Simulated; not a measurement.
Subject: the energy of the reaction as written. Reaction: cell B → cell A + 1/2 H2 (gas). Negative: the products are lower in energy.

Cell A: a slab of SiO2 (quartz, P3₂21) cut along (0001), 74 atoms, hexagonal cell of 9.84 Å (83.8 Å²), symmetry P1 within 0.02 Å, 9.4 Å thick under 17 Å of vacuum, in-plane vectors held at the crystal's; planes from bottom to top: H8O8 | Si4O4 × 2 | O8 | Si4 | O4 | Si4H8NO12 | H, its two faces unlike (dipole correction applied); added, foreign or displaced atoms, above the top plane and within the planes: OH bound through O to 1 Si at 1.64 Å; O bound to 2 Si at 1.63 Å; OH bound through O to 1 Si at 1.65 Å; six times H bound to 1 O at 0.99 Å; four times H bound to 1 O at 0.98 Å; three times H bound to 1 O at 0.97 Å and others; spin state with PBE: run without spin, k-point mesh 3×3×1.
```
CELL_PARAMETERS angstrom
      9.83509     0.00000     0.00000
     -4.91754     8.51744     0.00000
      0.00000     0.00000    26.47163
ATOMIC_POSITIONS crystal
  Si 0.98588 0.22239 0.38015
  Si 0.22815 0.97710 0.45301
  Si 0.01868 0.22718 0.58689
  Si 0.28097 0.25546 0.51824
  Si 0.98813 0.73151 0.37931
  Si 0.23355 0.47839 0.44996
  Si 0.02601 0.74862 0.59196
  Si 0.26589 0.74220 0.51995
  Si 0.48694 0.22342 0.38383
  Si 0.73288 0.98293 0.45107
  Si 0.53109 0.24097 0.58441
  Si 0.80157 0.27106 0.51621
  Si 0.48987 0.72923 0.38240
  Si 0.74155 0.48730 0.44863
  Si 0.51701 0.73133 0.58761
  Si 0.78974 0.76353 0.51879
  O  0.08944 0.15906 0.35039
  O  0.83120 0.06191 0.39948
  O  0.93539 0.32485 0.34366
  O  0.07332 0.32745 0.43001
  O  0.06673 0.83465 0.43014
  O  0.19477 0.10551 0.48039
  O  0.34405 0.05835 0.40483
  O  0.30215 0.90690 0.49336
  O  0.96547 0.29640 0.53882
  O  0.88818 0.04668 0.59959
  O  0.17851 0.23011 0.56893
  O  0.06968 0.34605 0.63615
  O  0.44572 0.27096 0.53726
  O  0.32020 0.41633 0.48873
  O  0.10746 0.68500 0.35011
  O  0.83594 0.56688 0.39655
  O  0.92759 0.82522 0.34275
  O  0.19592 0.60217 0.47831
  O  0.33974 0.56225 0.40016
  O  0.95274 0.79304 0.54326
  O  0.89159 0.60010 0.62429
  O  0.11653 0.89100 0.63185
  O  0.14709 0.69750 0.56737
  O  0.43169 0.76658 0.54143
  O  0.41248 0.30726 0.34792
  O  0.57442 0.33953 0.43131
  O  0.60396 0.17933 0.35228
  O  0.70800 0.11067 0.48285
  O  0.56563 0.83642 0.43322
  O  0.82241 0.91763 0.48671
  O  0.69369 0.25725 0.56492
  O  0.43045 0.07278 0.61375
  O  0.56297 0.38324 0.62534
  O  0.83594 0.42266 0.48232
  O  0.60161 0.67354 0.35449
  O  0.43615 0.82652 0.34463
  O  0.71426 0.61033 0.48165
  O  0.66570 0.72385 0.56494
  O  0.56962 0.88664 0.62610
  O  0.41359 0.57745 0.62232
  H  0.20502 0.22287 0.34721
  H  0.82139 0.28556 0.34271
  H  0.78887 0.02597 0.61446
  H  0.06085 0.57135 0.34465
  H  0.98804 0.94130 0.34331
  H  0.78059 0.55178 0.61580
  H  0.22837 0.96427 0.62543
  H  0.47160 0.42241 0.34701
  H  0.55782 0.06565 0.34645
  H  0.48009 0.00686 0.61630
  H  0.57090 0.35760 0.66018
  H  0.71444 0.74189 0.34752
  H  0.32183 0.78606 0.34342
  H  0.56577 0.85884 0.66145
  H  0.44358 0.49650 0.62135
  N  0.92506 0.32333 0.66014
  H  0.95262 0.32966 0.69772
  H  0.92597 0.42628 0.65190
```

Cell B: a slab of SiO2 (quartz, P3₂21) cut along (0001), 75 atoms, hexagonal cell of 9.84 Å (83.8 Å²), symmetry P1 within 0.02 Å, 10.1 Å thick under 18 Å of vacuum, in-plane vectors held at the crystal's; planes from bottom to top: H8O8 | Si4O4 × 2 | O8 | Si4O4 × 2 | H7O8 | H | HN | H, its two faces unlike (dipole correction applied); added, foreign or displaced atoms, above the top plane and within the planes: four times OH bound through O to 1 Si at 1.64 Å; three times OH bound through O to 1 Si at 1.65 Å; three times O bound to 2 Si at 1.62 Å; OH bound through O to 1 Si at 1.63 Å; OH bound through O to 1 Si at 1.62 Å; five times H bound to 1 O at 0.99 Å and others; spin state with PBE: net moment 1.0 μB a cell, k-point mesh 3×3×1.
```xyz
75
Lattice="9.8351 0.0000 0.0000 -4.9175 8.5174 0.0000 0.0000 0.0000 27.7061" Properties=species:S:1:pos:R:3 pbc="T T T"
Si    -1.2651     1.8350    10.1407
Si     2.4468    -0.2885    11.9725
Si    -0.7563     2.0094    15.6253
Si     1.6134     2.1184    13.6584
Si    -3.6875     6.1030    10.0892
Si    -0.1148     4.0048    11.9956
Si    -3.4864     6.3906    15.6517
Si    -1.0145     6.2677    13.8640
Si     3.7311     1.8070    10.1560
Si     7.2480    -0.2225    11.9862
Si     4.0171     2.1017    15.5452
Si     6.5427     2.1645    13.8288
Si     1.1816     6.1225    10.1773
Si     4.9357     4.0067    11.9578
Si     1.5669     6.2717    15.6173
Si     4.0231     6.4020    13.6866
O      0.0761     1.2416     9.4140
O      7.7511     0.5080    10.6217
O      7.6417     2.7345     9.1261
O     -0.9511     2.7133    11.4817
O     -3.3801     7.0241    11.3915
O      1.5047     0.8505    12.6477
O      3.2145     0.3600    10.6881
O     -1.4275     7.6316    13.0684
O      8.0487     2.3300    14.4032
O      8.6840     0.5863    16.3617
O      0.7300     1.8514    14.9904
O     -0.6562     3.2515    16.6770
O      3.1458     2.2636    14.1807
O      1.1354     3.4832    12.9108
O     -2.3251     5.7564     9.2320
O      5.5539     4.6826    10.6120
O      4.9978     6.8564     9.1852
O     -1.0831     4.9898    12.8544
O      0.4135     4.7655    10.6596
O      5.5191     6.6299    14.2634
O      5.7653     5.1993    16.5859
O     -3.5304     7.7453    16.5773
O     -1.9588     6.0487    15.1744
O      0.5032     6.4096    14.3993
O      2.5249     2.5296     9.2929
O      4.0536     2.7496    11.4386
O      5.0686     1.5046     9.2445
O      6.4091     0.8107    12.9265
O      1.3964     7.0564    11.5083
O      3.5974     7.7135    12.8273
O      5.5918     2.0710    15.1488
O      3.7153     0.6795    16.3260
O      3.7620     3.4007    16.5123
O      6.1165     3.4623    12.9415
O      2.5645     5.5559     9.5171
O      0.2638     6.9587     9.1027
O      3.9926     5.0680    12.7495
O      3.0603     6.2036    14.9762
O      1.4001     7.6053    16.5649
O      1.4374     4.8715    16.4548
H      0.8986     1.7812     9.3080
H      6.7083     2.4207     9.0662
H      9.4959     0.0608    16.5736
H     -1.3516     3.3495    17.4194
H     -2.1836     4.7897     9.1096
H      5.0127     7.8434     9.1947
H      4.9830     4.6207    16.4059
H     -2.7449     8.3428    16.5085
H      2.5341     3.5133     9.2882
H      5.2154     0.5429     9.0972
H      4.5170     0.1223    16.4537
H      2.8782     3.8615    16.5008
H      3.3521     6.1206     9.3251
H     -0.6726     6.6533     9.0547
H      2.1952     8.1928    16.5771
H      0.5842     4.3617    16.5647
N     -2.5899     3.5647    18.4384
H     -3.0525     3.0061    19.1686
H      6.5727     4.2851    18.1124
```

Reference: an isolated H2 molecule (singlet) in a box of 11 × 11 × 13 Å.

All numbers come from an electronic-structure code, plane waves with PAW, the program's default PAW set, cutoff 420 eV, 500 eV for r2SCAN. The structures are at rest with PBE+D3(BJ), within the held lattices; other levels are single points on them. HSE06 runs on coarser k-point meshes, mended by the PBE difference between the two meshes. Neutral cells; Fermi-Dirac smearing of at most 0.05 eV in the solids, energies taken to zero width. The lattices are those relaxed with PBE+D3(BJ), so at other levels the solids can be strained, which adds to the spread. Larger cells are relaxed on a coarser mesh till forces fall under 0.03 eV/Å, which some starts already meet. A dispersion term (D3(BJ), or D4 for r2SCAN) was computed beside these levels and is taken off wherever the name lacks it. The PAW files were made for PBE and serve at the other functionals too. Space groups of crystals are read within 0.01 Å. Nuclei at rest; no vibrational terms. No structure search was made; lower ones may exist. No search over spin orders was made beyond those shown. No correction for cell size.

### Question
Give the value at the level r2SCAN.

### Answer
1.45 eV, for cell B → cell A + 1/2 H2 (gas).

### Question
What do the other levels give, and how wide is the spread?

### Answer
| Method | value (eV) | less r2SCAN |
|---|---|---|
| PBE | 1.29 | -0.16 |
| PBE+D3(BJ) | 1.33 | -0.12 |
| r2SCAN+D4 | 1.47 | 0.02 |
| HSE06 | 1.41 | -0.04 |

The levels shown span 0.18 eV, from PBE (1.29) to r2SCAN+D4 (1.47).
